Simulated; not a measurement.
**zincblende BAs (F-43m) under uniaxial stress along [001]**

Cell and atoms are relaxed with PBEsol to each stress (compression positive); bands and masses by PBE with spin-orbit coupling, rigid bands (plane waves, PAW). Strains are changes of length against the unloaded cell.

Space group F-43m (No. 216); a = b = c = 4.768 Å, α = β = γ = 90.00°

```csv
atom,site,symmetry,x,y,z
B,4a,-43m,0.0000,0.0000,0.0000
As,4d,-43m,0.7500,0.7500,0.7500
```
(The calculation used a cell of 2 atoms; values per cell refer to that cell.)

```tsv
stress (GPa)	strain [001] (%)	strain [100] (%)	gap (eV)	mₑ* [001]	mₑ* [100]	mₕ* [001]	mₕ* [100]
-16.00	6.44	-1.05	0.617	0.24	0.37	0.24	0.30
-9.60	3.84	-0.69	0.805	0.23	0.37	0.25	0.31
-3.20	1.28	-0.25	1.008	0.23	0.37	0.31	0.35
0	0	0	1.116	0.31	0.31	0.35	0.35
3.20	-1.30	0.28	0.898	1.09	0.23	0.35	0.31
9.60	-3.97	0.93	0.398	1.05	0.23	0.30	0.24
16.00	-6.93	1.78	closed	-	-	-	-
```

[001] is the direction of the load; [010] strains as [100]. Masses are conductivity masses at 300 K in electron masses. Closed means a gap under a few hundredths of an eV.

### Question
From the two loads next to zero, find the Young modulus and the ratio of transverse to axial strain.

### Answer
Between -3.20 and 3.20 GPa the strain along [001] changes by -2.58 % and that along [100] by 0.53 %. The modulus is 6.40/0.0258 = 250 GPa and the ratio of the strains 0.21 (PBEsol, atoms relaxed). Along [001] C₁₁ = E(1 − ν)/((1 + ν)(1 − 2ν)) and C₁₂ = C₁₁ν/(1 − ν), which gives C₁₁ ≈ 280 GPa and C₁₂ ≈ 72 GPa.

### Question
How fast does the gap move on either side of zero load?

### Answer
Under tension, (1.008 − 1.116) eV over -3.20 GPa = 34 meV/GPa, or about -8.4 eV per unit strain; under compression, (0.898 − 1.116) eV over 3.20 GPa = -68 meV/GPa, or about 17 eV per unit strain. The two slopes part by 102 meV/GPa; gaps are resolved to about 0.01 eV, which allows 6 meV/GPa, so they differ, even in sign: the gap has a turning point near zero load. The gap closes somewhere between 9.60 and 16.00 GPa at this level.

### Question
Take the carrier density and the relaxation time as fixed, so that ρ ∝ m*. What gauge factor (Δρ/ρ)/ε follows for current along [001] at the loads next to zero?

### Answer
electrons at -3.20 GPa: (0.23/0.31 − 1)/0.0128 ≈ -20; holes at -3.20 GPa: (0.31/0.35 − 1)/0.0128 ≈ -8.9; electrons at 3.20 GPa: (1.09/0.31 − 1)/-0.0130 ≈ -190. These are means over a finite load; the small-strain gauge factor differs, most where the load has already emptied the upper valleys or bands. Holes at 3.20 GPa aren't listed, since their mass along [001] doesn't change within the digits shown. The change of shape, which adds a term of order 1 to 2, and that of the scattering between valleys or bands are left out.

Masses are those of dilute carriers in rigid bands with one relaxation time, without polarons. Third decimals of gaps are kept for the arithmetic. Every relaxation keeps the zincblende phase (space group I-4m2 under this load), so a transition, a distortion that breaks the symmetry or fracture can't show. The smearing differs between some rows.
